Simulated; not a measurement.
A stack in vacuum: Ag-slab (1×1) on WC-type WC(0001), W-ended-slab (1×1), started at parallel, shifted by (2/3,1/3) (facing atoms over hollows or bridges; layers strained to one cell); the local minimum reached from a spacing of 2.2 Å, and another start can end elsewhere.

Method: PBE+D3(BJ) (plane waves to 420 eV, PAW). Spin–orbit coupling is left out; with elements this heavy it can move edges by tenths of an eV. Its k-point mesh 18×18×1, Fermi–Dirac width 0.05 eV. A dipole correction is on.

Q: Predict its spacing and binding.

A: 
```
Property                                                                       Result
-------------------------------------------------------------------  ----------------
gap between facing atomic planes                                               2.36 Å
step of the vacuum level across the stack (top less bottom)                  -0.41 eV
in-plane strain of Ag-slab against the same thin slab relaxed alone            +0.2 %
interaction energy of the frozen layers                                 -253.0 meV/Å²
interaction energy without the D3 term at this geometry                 -161.8 meV/Å²
work functions of the lower and upper faces                          4.84 and 4.43 eV
```
